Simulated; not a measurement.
We consider P2O5 (Fdd2, No. 43), described by PBE-D4 (plane waves, PAW).

Numerical settings: plane-wave cutoff 500 eV, scalar-relativistic PAW data made under PBE.

Computed at the level's own relaxed cell.

Question: What does this level give for the volume per atom?

Answer: 
- volume per atom = 12.68 Å³/atom

The computed numbers hold no vibrational or temperature effects.
